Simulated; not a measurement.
```yaml
crystal:
  lattice:
    - [4.21093, 0.00000, 0.00000]
    - [-2.10547, 3.64677, 0.00000]
    - [0.00000, 0.00000, 51.67154]
  atoms:
    - { symbol: In, position: [0.00000, 0.00000, 0.00001] }
    - { symbol: P, position: [0.00000, 0.00000, 0.05009] }
    - { symbol: In, position: [0.66667, 0.33333, 0.06672] }
    - { symbol: P, position: [0.66667, 0.33333, 0.11665] }
    - { symbol: In, position: [0.33333, 0.66667, 0.13331] }
    - { symbol: P, position: [0.33333, 0.66667, 0.18323] }
    - { symbol: In, position: [0.00000, 0.00000, 0.19998] }
    - { symbol: P, position: [0.00000, 0.00000, 0.25006] }
    - { symbol: In, position: [0.33333, 0.66667, 0.26669] }
    - { symbol: P, position: [0.33333, 0.66667, 0.31660] }
    - { symbol: In, position: [0.66667, 0.33333, 0.33334] }
    - { symbol: P, position: [0.66667, 0.33333, 0.38342] }
    - { symbol: In, position: [0.33333, 0.66667, 0.40006] }
    - { symbol: P, position: [0.33333, 0.66667, 0.44998] }
    - { symbol: In, position: [0.00000, 0.00000, 0.46664] }
    - { symbol: P, position: [0.00000, 0.00000, 0.51656] }
    - { symbol: In, position: [0.66667, 0.33333, 0.53331] }
    - { symbol: P, position: [0.66667, 0.33333, 0.58339] }
    - { symbol: In, position: [0.00000, 0.00000, 0.60002] }
    - { symbol: P, position: [0.00000, 0.00000, 0.64993] }
    - { symbol: In, position: [0.33333, 0.66667, 0.66667] }
    - { symbol: P, position: [0.33333, 0.66667, 0.71675] }
    - { symbol: In, position: [0.00000, 0.00000, 0.73339] }
    - { symbol: P, position: [0.00000, 0.00000, 0.78331] }
    - { symbol: In, position: [0.66667, 0.33333, 0.79997] }
    - { symbol: P, position: [0.66667, 0.33333, 0.84990] }
    - { symbol: In, position: [0.33333, 0.66667, 0.86665] }
    - { symbol: P, position: [0.33333, 0.66667, 0.91673] }
    - { symbol: In, position: [0.66667, 0.33333, 0.93336] }
    - { symbol: P, position: [0.66667, 0.33333, 0.98326] }
```

These are PBE (plane waves to 420 eV, PAW) values and carry that method's errors. Scalar-relativistic, without spin–orbit coupling; PBE gaps are too small against experiment. Its k-point mesh 9×9×1, Fermi–Dirac width 0.01 eV.

Q: Which polytype is this, and how does it compare with the cubic form?

A: InP 15R (hcchc), stacking ACBABCBACABACBC, hexagonality 40 %, space group R3m (a stacking that need not occur in nature); +2.1 meV/atom against 3C, layer spacing over a = 0.8181 (ideal 0.8165).
